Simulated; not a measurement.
Zinc-blende ZnO (metastable phase), treated with r²SCAN0 (PAW).

Numerical settings: plane-wave cutoff 520 eV, 8×8×8 k mesh, Fermi–Dirac smearing 0.01 eV, scalar-relativistic PAW data made under PBE.

Response to compression and expansion:

```json
[
 {"V (Å³/atom)": "11.040", "P (GPa)": "9.40", "direct gap at Γ (eV)": "3.561"},
 {"V (Å³/atom)": "11.330", "P (GPa)": "4.52", "direct gap at Γ (eV)": "3.502"},
 {"V (Å³/atom)": "11.621", "P (GPa)": "0.24", "direct gap at Γ (eV)": "3.442"},
 {"V (Å³/atom)": "11.821", "P (GPa)": "-2.38", "direct gap at Γ (eV)": "3.402"},
 {"V (Å³/atom)": "12.202", "P (GPa)": "-6.78", "direct gap at Γ (eV)": "3.325"}
]
```

A straight line through the gaps at Γ against ln V gives a volume deformation potential dE_g(Γ)/d ln V of -2.4 eV: the gap at Γ widens under compression.

Measured, for comparison: band gap 3.27 eV (temperature not stated, no zero-point or thermal correction, thin film (phase not grown in bulk); the source names no primary; as tabulated in Aras and Kılıç (2014), arXiv:1312.4272).

Note: the relaxation could not lower the start's symmetry, so the cell can be a saddle point above a distorted one.
